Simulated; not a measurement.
The starting structures come from a database of crystals and need not be the phases stable at ambient conditions.

By PBEsol, the system below comes out a metal.

Number of open channels of spin up (imposed ferromagnetic order) at the Fermi level over the two-dimensional zone of FeIr$_{3}$ (Pm-3m, Cu3Au type, not sure to be the ambient phase, 4 atoms a cell, 13.9 Å³ an atom, -9 GPa at this level), current along the normal of (001), in fractions of the in-plane reciprocal vectors; no spin-orbit coupling.

Method: PBEsol (plane waves, PAW).

```
|111141141111111114114111|
|111111122411111422111111|
|111122022241114222022111|
|241251222224142222215214|
|111214121112221112141211|
|411021221244444212212011|
|442222214744544741222224|
|112221145554445554112221|
|114221275575557557212241|
|111421445755755754412411|
|111142444557775544424111|
|111112454577977545421111|
|111142444557775544424111|
|111421445755755754412411|
|114221275575557557212241|
|112221145554445554112221|
|442222214744544741222224|
|411021221244444212212011|
|111214121112221112141211|
|241251222224142222215214|
|111122022241114222022111|
|111111122411111422111111|
|111141141111111114114111|
|211121441111111114412111|
```
Scale: ten equal steps from 1 (start of '0') to 8 (end of '9'), in the order '0123456789'; x runs from -0.500 to 0.458, y from -0.500 (bottom) to 0.458 (top).

**Question.** The cell's area is 14.58 Å². Estimate the mean number of channels and the conductance per area of one spin.

**Answer.** Mean 3.10 channels, 0 % of the zone closed; G/A = 3.874 × 10⁻⁵ S × 3.10 / 14.58 Å² = 0.82 × 10¹⁵ S/m².
